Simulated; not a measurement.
Structure of amorphous IGZO (In9Ga9Zn9O36) (periodic cell):

```yaml
crystal:
  lattice:
    - [9.26442, 0.00000, 0.00000]
    - [0.00000, 9.26442, 0.00000]
    - [0.00000, 0.00000, 9.26442]
  atoms:
    - { symbol: In, position: [0.59189, 0.15039, 0.00851] }
    - { symbol: In, position: [0.22712, 0.57836, 0.89115] }
    - { symbol: In, position: [0.23718, 0.22468, 0.79060] }
    - { symbol: In, position: [0.22470, 0.24343, 0.13400] }
    - { symbol: In, position: [0.90574, 0.57336, 0.35370] }
    - { symbol: In, position: [0.15166, 0.17886, 0.45376] }
    - { symbol: In, position: [0.86169, 0.94303, 0.55731] }
    - { symbol: In, position: [0.25110, 0.66286, 0.25196] }
    - { symbol: In, position: [0.57857, 0.45624, 0.72446] }
    - { symbol: Ga, position: [0.65331, 0.81084, 0.81198] }
    - { symbol: Ga, position: [0.53971, 0.70908, 0.47808] }
    - { symbol: Ga, position: [0.91495, 0.04202, 0.88980] }
    - { symbol: Ga, position: [0.93584, 0.65231, 0.71854] }
    - { symbol: Ga, position: [0.53137, 0.07024, 0.63688] }
    - { symbol: Ga, position: [0.62162, 0.47040, 0.10670] }
    - { symbol: Ga, position: [0.25108, 0.50369, 0.56554] }
    - { symbol: Ga, position: [0.00702, 0.94165, 0.23489] }
    - { symbol: Ga, position: [0.83659, 0.24574, 0.24758] }
    - { symbol: Zn, position: [0.52095, 0.32930, 0.39939] }
    - { symbol: Zn, position: [0.91006, 0.40354, 0.94674] }
    - { symbol: Zn, position: [0.68491, 0.91200, 0.29172] }
    - { symbol: Zn, position: [0.86503, 0.30730, 0.61244] }
    - { symbol: Zn, position: [0.87613, 0.71253, 0.04763] }
    - { symbol: Zn, position: [0.50875, 0.75254, 0.10084] }
    - { symbol: Zn, position: [0.37930, 0.99468, 0.29695] }
    - { symbol: Zn, position: [0.24187, 0.94708, 0.98035] }
    - { symbol: Zn, position: [0.22828, 0.86371, 0.58297] }
    - { symbol: O, position: [0.62986, 0.28172, 0.21629] }
    - { symbol: O, position: [0.62445, 0.93404, 0.51641] }
    - { symbol: O, position: [0.82612, 0.37005, 0.41770] }
    - { symbol: O, position: [0.58111, 0.99925, 0.82382] }
    - { symbol: O, position: [0.02524, 0.73415, 0.23120] }
    - { symbol: O, position: [0.90008, 0.92270, 0.05704] }
    - { symbol: O, position: [0.58359, 0.25917, 0.59629] }
    - { symbol: O, position: [0.13781, 0.36783, 0.96430] }
    - { symbol: O, position: [0.11252, 0.03882, 0.84876] }
    - { symbol: O, position: [0.83400, 0.20169, 0.01135] }
    - { symbol: O, position: [0.29664, 0.75002, 0.02359] }
    - { symbol: O, position: [0.45034, 0.51452, 0.48870] }
    - { symbol: O, position: [0.00281, 0.61535, 0.90532] }
    - { symbol: O, position: [0.15263, 0.51454, 0.38595] }
    - { symbol: O, position: [0.19355, 0.00009, 0.18355] }
    - { symbol: O, position: [0.82394, 0.50043, 0.13434] }
    - { symbol: O, position: [0.17914, 0.67349, 0.67169] }
    - { symbol: O, position: [0.82168, 0.47194, 0.74164] }
    - { symbol: O, position: [0.67131, 0.70324, 0.32418] }
    - { symbol: O, position: [0.12166, 0.32941, 0.61506] }
    - { symbol: O, position: [0.04030, 0.24250, 0.26108] }
    - { symbol: O, position: [0.34455, 0.43900, 0.75225] }
    - { symbol: O, position: [0.58649, 0.37189, 0.93495] }
    - { symbol: O, position: [0.36044, 0.14661, 0.97541] }
    - { symbol: O, position: [0.66461, 0.69630, 0.97562] }
    - { symbol: O, position: [0.34725, 0.20819, 0.33237] }
    - { symbol: O, position: [0.44253, 0.54999, 0.16139] }
    - { symbol: O, position: [0.53490, 0.96124, 0.15435] }
    - { symbol: O, position: [0.32700, 0.06016, 0.62477] }
    - { symbol: O, position: [0.89740, 0.70969, 0.53280] }
    - { symbol: O, position: [0.07712, 0.96404, 0.46658] }
    - { symbol: O, position: [0.84351, 0.04133, 0.32521] }
    - { symbol: O, position: [0.36322, 0.80537, 0.40517] }
    - { symbol: O, position: [0.56313, 0.68716, 0.68198] }
    - { symbol: O, position: [0.86640, 0.12114, 0.69996] }
    - { symbol: O, position: [0.85078, 0.84325, 0.77514] }
```

Methods: PBE, scalar-relativistic without spin-orbit coupling; r2SCAN, scalar-relativistic without spin-orbit coupling; HSE06, scalar-relativistic without spin-orbit coupling. Neutral PBE cell, which sets geometry, pressure and energy: sampling: a 2×2×2 Γ-centred mesh; Fermi-Dirac width 0.02 eV; no spin polarisation. Exact exchange is cut at the faces of this 9 Å cell, which leaves hybrid gaps a finite-size error.

The cell was made by melting and quenching with the CHGNet potential and then relaxed with DFT. O atoms were pushed apart under 1.9 Å during the dynamics, to hinder bonds among them. The hot cell started wider than the set density and was brought back towards it in steps. It is the lowest in DFT energy of 2 quenches. It is a model cell: composition and starting density were chosen by hand, and all elements were melted together. No dispersion term was used. Its density started from a set value of 5.90 and ended at 5.90 g/cm³. The quench (nominally 210 K/ps over its main leg) was far faster than any real one, so the model tends to hold more defects than a real film. One small periodic cell is one sample of the glass; other quenches scatter about these values. The volume was held where the preparation left it. Cycles of charging lowered its energy after that relaxation.

### Question
Give the pressure, the energy against reference phases and the spacing of the highest filled and lowest empty levels.

### Answer

The pressure on a 2×2×2 Γ-centred mesh is -0.40 GPa. The largest force and stress component on that mesh (the relaxation ran on the zone centre alone) is 0.07 eV/Å and 2.1 GPa and the energy relative to spinel ZnGa2O4 + bixbyite In2O3 + wurtzite ZnO (lowest mix at this level among the phases computed, not always the ambient ones) is 162 meV/atom. The level gap on a 2×2×2 Γ-centred mesh (PBE) comes out as 0.58 eV and the level gap at the zone centre (PBE) is 0.66 eV. The level gap at the zone centre (r2SCAN) is 1.11 eV. The level gap at the zone centre (HSE06) comes out as 2.23 eV and the distance between the nearest levels spread over more than a fifth of the atoms or a third of the atoms of their main element (six at least) (PBE, zone centre) comes out as 0.94 eV.

### Question
At PBE and the zone centre, how localised are the states just below and above the Fermi level (participation number: the atoms over which a state spreads)?

### Answer
The highest filled state is spread over 8.7 atoms' worth, largest on O33, with weights by element (charge in smoothed Voronoi cells) O 0.84, Zn 0.13, Ga 0.02. The lowest empty state is spread over 56.8 atoms' worth, largest on In8, with weights by element (charge in smoothed Voronoi cells) O 0.50, In 0.22, Zn 0.15.

At PBE the levels at the filled edge of the gap are localised (band-tail or defect states), and the nearest spread-out levels lie 0.9 eV apart at the zone centre.

Neighbours within In-In 3.12 Å, In-Ga 2.90 Å, In-Zn 2.90 Å, In-O 2.70 Å, Ga-Ga 2.68 Å, Ga-Zn 2.68 Å, Ga-O 2.60 Å, Zn-Zn 2.68 Å, Zn-O 2.46 Å, O-O 1.58 Å count as bonded. Two cations that share two anions don't count as bonded, nor two that share one unless they lie closer than In-In 3.04 Å, In-Ga 2.82 Å, In-Zn 2.82 Å, Ga-Ga 2.61 Å, Ga-Zn 2.61 Å, Zn-Zn 2.61 Å.

Added carriers, by PBE, scalar-relativistic without spin-orbit coupling on the zone centre alone. Charged cells keep the cell fixed and stand in a uniform background, with no image correction, at a width of 0.01 eV; where the count is odd the moment is locked at 1 μB, unless the neutral cell bore moments. Each starts from the undistorted neutral geometry alone. PBE's self-interaction favours spread-out carriers, so it can miss traps that a hybrid finds.

### Question
What happens at PBE when the cell takes an extra electron and the atoms relax?

### Answer
Relaxation lowers the charged cell by 0.01 eV. The largest moves are In4 0.03 Å, O47 0.02 Å, O38 0.02 Å, Zn26 0.02 Å. The level that holds the added charge spreads over 56.6 atoms' worth, most on In8 (weight 0.04): a carrier spread over the cell. No bond crosses its cut-off with a change of over 0.15 Å (metal-metal contacts aside). Made neutral again at that geometry, the cell lies +0.01 eV from the neutral start.

### Question
What happens at PBE when the cell takes a hole and the atoms relax?

### Answer
Relaxation lowers the charged cell by 0.23 eV. The largest moves are Ga18 0.27 Å, O37 0.27 Å, Zn22 0.21 Å, Ga12 0.18 Å. The level that was emptied spreads over 4.9 atoms' worth, most on O37 (weight 0.31): a localised (trapped) carrier, which neighbours of that atom can share. Bonds broken: Ga18-O37. Bonds formed: Ga17-O48. Made neutral again at that geometry, the cell lies +0.48 eV from the neutral start (a closed shell was imposed there, with levels 0.06 eV apart, so this is an upper bound).

### Question
What happens at PBE when the cell takes two holes and the atoms relax?

### Answer
Relaxation lowers the charged cell by 0.29 eV. The largest moves are Ga18 0.35 Å, O37 0.30 Å, O48 0.29 Å, Zn22 0.24 Å. The level that was emptied spreads over 11.3 atoms' worth, most on O33 (weight 0.17): a partly localised carrier. Bonds broken: Ga18-O37, Ga18-O43. Bonds formed: Ga17-O48. Made neutral again at that geometry, the cell lies +0.61 eV from the neutral start (a closed shell was imposed there, with levels 0.06 eV apart, so this is an upper bound).
